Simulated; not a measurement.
Where the default PAW files enter, the runs use the earlier of the program's two default sets.

```
CELL_PARAMETERS angstrom
      5.69006     0.00000     0.00000
      0.00000    12.82309     0.00000
      2.84503     0.00000     1.64258
ATOMIC_POSITIONS crystal
  Mo 0.00000 0.25000 0.00000
  Mo 0.00000 0.75000 0.00000
  Se 0.66667 0.38021 0.00000
  Se 0.33333 0.61979 0.00000
  Se 0.33333 0.88021 0.00000
  Se 0.66667 0.11979 0.00000
```

Space group of this cell: P6_3/mmc. This is layered MoSe2 with Mo directly above Mo in neighbouring layers (the stacking of 2H-NbSe2), not the usual 2H stacking of MoSe2, where Mo sits above Se. The cell was relaxed by PBE-D3(BJ); by PBEsol its mean pressure is -1.0 GPa.

Transport runs along the normal of the first two printed cell vectors, the (110) plane of the conventional cell.

The gap is the functional's own, uncorrected, and κ follows it; spin-orbit coupling is left out. Mid-gap values are interpolated between the computed energies.

Q: Estimate the band gap and the smallest decay constant κ at mid-gap that PBEsol returns for this system.

A: Gap 0.79 eV on a 18×4×18 mesh; κ = 0.200 1/Å, at the zone centre.
